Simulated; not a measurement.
The parent structure is SiSe2 (space group Ibam, No. 72; a = 6.615 Å, b = 11.269 Å, c = 5.933 Å; made of chains).

Computed with PBE/PAW, scalar-relativistic without spin-orbit coupling.

For the base:

- Gap character = indirect, Σ₀–Γ (12 % along) → G₀–X (25 % along)
- Gap between the host's bands = 2.22 eV

The change: hole doping at 2.0×10^21 cm⁻³ (0.442 per primitive cell of six atoms), with a uniform compensating background at fixed cell with the atoms relaxed, and a 300 K Fermi–Dirac width.

### Question
What does the calculation give for the gap character after the change?

### Answer
The gap stays indirect, between the same two lines: Σ₀–Γ → G₀–X (25 % along). The valence band maximum only moves slightly along Σ₀–Γ, towards Γ, a shift comparable to the spacing of the sampled k-points.

### Question
What happens to the gap between the host's bands?

### Answer
The gap between the host's bands goes up by 0.11 eV to 2.33 eV.

Charged cell with a jellium background: band edges are those of the host's band count, energies are not comparable with the neutral cell, and many-body gap narrowing is missing. Whether these cells are dynamically stable was not tested. No dispersion term is included, though the crystal is made of layers, chains or molecules, so its spacings can come out too wide.
